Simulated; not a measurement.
# Worked sum: surface energy of the Mo(100) slab, the mean of its two faces

We look at the surface energy of the Mo(100) slab, the mean of its two faces. Reaction: 9 Mo (bcc) → cell A.

A: a slab of Mo (bcc, Im-3m) cut along (100), 9 atoms, square cell of 3.16 Å (10.0 Å²), symmetry P4/mmm, 12.3 Å thick under 16 Å of vacuum, in-plane vectors held at the crystal's; planes from bottom to top: Mo × 9; all atoms within 0.5 Å of the crystal's sites, so no reconstruction; spin state with PBE: run without spin.

The program with PAW potentials; structures come from PBE relaxations, nuclei static, no net charge. The program runs with its default PAW set. Other levels take these structures. The lattices are those relaxed with PBE, so at other levels the solids can be strained. A dispersion term (D3(BJ), or D4 for r2SCAN) was computed beside these levels and is taken off wherever the name lacks it.

Total energies of the cells in eV, at zero smearing width. They compare only within one column; the weights balance every element.

```json
[
 {"cell": "A: Mo(100) slab", "atoms": "9", "weight": "+1", "r2SCAN": "-44703.96812"},
 {"cell": "Mo (bcc)", "atoms": "1", "weight": "−9", "r2SCAN": "-4967.59516"}
]
```

r2SCAN: (-44703.96812) − 9 × (-4967.59516) = 4.3884 eV; dividing by 2 × 9.992 Å² and converting at 16.022 J/m² per eV/Å² gives 3.52 J/m².
